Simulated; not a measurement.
Start of a relaxation of (CaS)6/(ScAs)6 rock salt (001) superlattice on CaS (ScAs held in this type, which need not be the stable form):

```xyz
24
Lattice="4.0389 0.0000 0.0000 0.0000 4.0389 0.0000 0.0000 0.0000 33.0995" Properties=species:S:1:pos:R:3 pbc="T T T"
Ca     0.0000     0.0000     0.0000
S      2.0194     2.0194     0.0000
Ca     2.0194     2.0194     2.8559
S      0.0000     0.0000     2.8559
Ca     0.0000     0.0000     5.7118
S      2.0194     2.0194     5.7118
Ca     2.0194     2.0194     8.5677
S      0.0000     0.0000     8.5677
Ca     0.0000     0.0000    11.4236
S      2.0194     2.0194    11.4236
Ca     2.0194     2.0194    14.2795
S      0.0000     0.0000    14.2795
Sc     0.0000     0.0000    17.0378
As     2.0194     2.0194    17.0378
Sc     2.0194     2.0194    19.6985
As     0.0000     0.0000    19.6985
Sc     0.0000     0.0000    22.3591
As     2.0194     2.0194    22.3591
Sc     2.0194     2.0194    25.0198
As     0.0000     0.0000    25.0198
Sc     0.0000     0.0000    27.6805
As     2.0194     2.0194    27.6805
Sc     2.0194     2.0194    30.3412
As     0.0000     0.0000    30.3412
```

The numbers are results of PBE (plane waves to 420 eV, PAW), not measurements. Spin–orbit coupling is left out. Its k-point mesh 9×9×1, Fermi–Dirac width 0.05 eV.

Held fixed: cell quantities a, b, angles; free forces relaxed under 0.02 eV/Å.

What does it relax into, and how much energy is released?

The energy falls by 0.108 eV, and the end has space group P4/nmm, which the start had and the run cannot lower.

```xyz
24
Lattice="4.0389 0.0000 0.0000 0.0000 4.0389 0.0000 0.0000 0.0000 33.4189" Properties=species:S:1:pos:R:3 pbc="T T T"
Ca     0.0000     0.0000     0.0977
S      2.0194     2.0194     0.0309
Ca     2.0194     2.0194     2.9155
S      0.0000     0.0000     2.9351
Ca     0.0000     0.0000     5.7850
S      2.0194     2.0194     5.7770
Ca     2.0194     2.0194     8.6323
S      0.0000     0.0000     8.6403
Ca     0.0000     0.0000    11.5018
S      2.0194     2.0194    11.4822
Ca     2.0194     2.0194    14.3196
S      0.0000     0.0000    14.3864
Sc     0.0000     0.0000    17.1236
As     2.0194     2.0194    17.1814
Sc     2.0194     2.0194    19.8729
As     0.0000     0.0000    19.8420
Sc     0.0000     0.0000    22.5533
As     2.0194     2.0194    22.5741
Sc     2.0194     2.0194    25.2829
As     0.0000     0.0000    25.2621
Sc     0.0000     0.0000    27.9633
As     2.0194     2.0194    27.9942
Sc     2.0194     2.0194    30.7126
As     0.0000     0.0000    30.6548
```
